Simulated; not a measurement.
Defect migration in rhombohedral LaAlO3: Al vacancy, charge state -3. These are PBE, PAW (plane waves to 420 eV) values and carry that method's errors.

120-site cell at the relaxed PBE lattice, the Γ point alone, smearing 0.01 eV, spin-restricted, no finite-size correction. Energies are static. Spin-orbit coupling is left out. The charge state is imposed; whether it is stable for some Fermi level was not computed. Forms of the defect that were not tried may lie lower.

Barriers: single points on a 2×2×2 k-point mesh shifted by half a step along c at the bands' geometries (they differ from the bands' own by up to 0.16 eV, and are uncertain by about as much).

Relaxed starting cell (atoms counted from 1):

```
CELL_PARAMETERS angstrom
     10.82645     0.00000     0.00000
     -5.41323     9.37598     0.00000
      0.00000     0.00000    13.19325
ATOMIC_POSITIONS crystal
  La 0.16650 0.33313 0.39846
  La 0.16164 0.83018 0.41492
  La 0.66840 0.33795 0.41487
  La 0.66936 0.83113 0.41490
  La 0.16642 0.33298 0.93497
  La 0.17132 0.83598 0.91862
  La 0.66453 0.32817 0.91870
  La 0.66360 0.83504 0.91867
  Al 0.16648 0.83304 0.16675
  Al 0.66643 0.33305 0.16677
  Al 0.66647 0.83308 0.16677
  Al 0.99817 0.99462 0.99759
  Al 0.99634 0.50134 0.99754
  Al 0.49983 0.99974 0.00168
  Al 0.50485 0.50317 0.99755
  O  0.05586 0.15243 0.07681
  O  0.05851 0.66866 0.08200
  O  0.55488 0.16608 0.08370
  O  0.56095 0.66996 0.08247
  O  0.09644 0.44367 0.07679
  O  0.10871 0.93852 0.08262
  O  0.61009 0.44114 0.08205
  O  0.61098 0.94473 0.08389
  O  0.27439 0.99744 0.25156
  O  0.27719 0.51370 0.25678
  O  0.77207 0.99625 0.25102
  O  0.77795 0.50006 0.24983
  O  0.98579 0.26319 0.25670
  O  0.99944 0.77741 0.24976
  O  0.50321 0.27536 0.25092
  O  0.50216 0.77664 0.25157
  O  0.23635 0.22235 0.25678
  O  0.22430 0.72761 0.25089
  O  0.72273 0.22498 0.25155
  O  0.72204 0.72152 0.24965
  O  0.34711 0.40308 0.07684
  O  0.33353 0.88864 0.08376
  O  0.82965 0.39078 0.08261
  O  0.83083 0.88951 0.08196
  La 0.00169 0.00309 0.75071
  La 0.00116 0.49778 0.75068
  La 0.49989 0.99980 0.74920
  La 0.49651 0.49833 0.75075
  La 0.00950 0.01631 0.24450
  La 0.00678 0.49012 0.24444
  La 0.49971 0.99968 0.24623
  La 0.48315 0.49279 0.24444
  Al 0.00018 0.99979 0.50055
  Al 0.99951 0.49939 0.50053
  Al 0.49981 0.99975 0.49985
  Al 0.49978 0.50007 0.50055
  Al 0.33659 0.16482 0.33602
  Al 0.33477 0.67150 0.33600
  Al 0.82805 0.16296 0.33596
  Al 0.83314 0.66644 0.33185
  O  0.39627 0.33484 0.41847
  O  0.39106 0.83442 0.41704
  O  0.88948 0.33017 0.42167
  O  0.89531 0.83226 0.41774
  O  0.44326 0.10860 0.41708
  O  0.44044 0.61007 0.42180
  O  0.93857 0.10350 0.41856
  O  0.93668 0.60435 0.41798
  O  0.10310 0.16445 0.58539
  O  0.10578 0.66790 0.58308
  O  0.60830 0.16632 0.58305
  O  0.60636 0.66521 0.58583
  O  0.33504 0.43811 0.58530
  O  0.33316 0.94164 0.58298
  O  0.83437 0.44076 0.58583
  O  0.83154 0.93742 0.58293
  O  0.06141 0.39641 0.58514
  O  0.05865 0.89303 0.58572
  O  0.56222 0.39384 0.58293
  O  0.55786 0.89118 0.58302
  O  0.16950 0.05909 0.42177
  O  0.16475 0.56121 0.41847
  O  0.66527 0.05637 0.41714
  O  0.66743 0.56295 0.41787
  La 0.32603 0.17611 0.08918
  La 0.32339 0.64966 0.08909
  La 0.84997 0.17344 0.08917
  La 0.83314 0.66638 0.08724
  La 0.33178 0.16832 0.58288
  La 0.33129 0.66310 0.58287
  La 0.83642 0.16783 0.58276
  La 0.83311 0.66636 0.58437
  Al 0.33346 0.16675 0.83300
  Al 0.33279 0.66637 0.83301
  Al 0.83319 0.16610 0.83299
  Al 0.83315 0.66641 0.83368
  Al 0.16648 0.33309 0.66677
  Al 0.16649 0.83307 0.66676
  Al 0.66646 0.33307 0.66677
  Al 0.66648 0.83307 0.66676
  O  0.22719 0.99829 0.75039
  O  0.22986 0.50173 0.74819
  O  0.72664 0.00094 0.74772
  O  0.72465 0.49985 0.75046
  O  0.27153 0.26979 0.74845
  O  0.27432 0.77315 0.74780
  O  0.77073 0.27228 0.75055
  O  0.77512 0.77499 0.75048
  O  0.44344 0.33592 0.91191
  O  0.43775 0.83396 0.91574
  O  0.93667 0.33142 0.91498
  O  0.94189 0.83177 0.91650
  O  0.16817 0.10490 0.91503
  O  0.16355 0.60712 0.91183
  O  0.66550 0.10325 0.91562
  O  0.66770 0.60976 0.91641
  O  0.39626 0.06173 0.91547
  O  0.39446 0.56265 0.91493
  O  0.89257 0.05620 0.91182
  O  0.88971 0.55762 0.91648
  O  0.99797 0.22808 0.74830
  O  0.99982 0.72452 0.75056
  O  0.49858 0.22542 0.74768
  O  0.50140 0.72874 0.75055
```
Cell charge -3.

End state 1 differs by these moves (Å; atoms that move under 0.08 Å are left out):

```csv
atom,element,Δx,Δy,Δz
1,La,0.00,-0.03,0.23
5,La,0.01,-0.15,-0.16
6,La,-0.18,0.04,0.05
8,La,0.17,0.07,0.05
12,Al,0.00,3.22,2.27
16,O,0.00,0.26,0.18
20,O,0.13,0.00,0.11
21,O,0.07,-0.08,0.10
25,O,0.06,-0.12,-0.08
27,O,-0.08,-0.01,0.02
28,O,0.11,0.13,-0.02
32,O,-0.10,0.05,-0.06
35,O,-0.01,0.04,0.07
36,O,-0.06,-0.08,0.10
39,O,-0.12,0.00,0.11
40,La,0.00,-0.03,0.24
44,La,-0.02,-0.15,-0.16
45,La,-0.17,0.07,0.05
47,La,0.18,0.04,0.05
80,La,0.00,-0.18,-0.15
81,La,0.01,0.16,-0.12
82,La,0.00,-0.13,-0.15
83,La,-0.02,0.16,-0.12
107,O,-0.06,-0.12,-0.08
108,O,0.10,0.05,-0.06
109,O,0.01,0.04,0.07
114,O,-0.11,0.13,-0.02
```

### Question
What forward and backward barriers to end state 1 does PBE, PAW give?

### Answer
forward 6.58 eV, backward 6.58 eV; at the saddle point atom 12 has neighbours O at 1.65, O at 1.82, O at 1.93, O at 1.97, O at 2.13 Å. The saddle point's order was not checked.
